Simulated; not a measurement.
## A local hop of interstitial H in rock-salt TiN, neutral cell

Consider interstitial H in rock-salt TiN, neutral cell. These are PBE, PAW (plane waves to 420 eV) values and carry that method's errors.

Settings: 64 host sites, the relaxed PBE lattice, a 2×2×2 k-point mesh shifted by half a step, smearing 0.10 eV, spin-restricted, no image-charge correction. Energies are static. Sites that were not tried may lie lower.

Barriers: single points on a 4×4×4 k-point mesh shifted by half a step at the bands' geometries.

```json
[
 {"Route": "H turns about its N to an equivalent site", "Start site over the lowest site run (eV)": "0.00", "Hop (Å)": "1.15", "Forward barrier (eV)": "0.16", "Backward barrier (eV)": "0.16", "Neighbours at the start": "N at 1.04; 3 Ti at 1.95 Å", "Neighbours at the saddle": "N at 1.03, N at 1.98; 2 Ti at 1.85 Å", "Saddle order": "not checked, on a symmetry element", "Forward, on the band's own sampling (eV)": "0.14"}
]
```

H stays bonded to the same N throughout this hop. Long-range diffusion also needs a hop from one N to another, which was not run, so this is not the diffusion barrier.

Paths come from climbing-image nudged elastic band runs.  A band can be held on a symmetry element, so unchecked saddle points there may be too high.
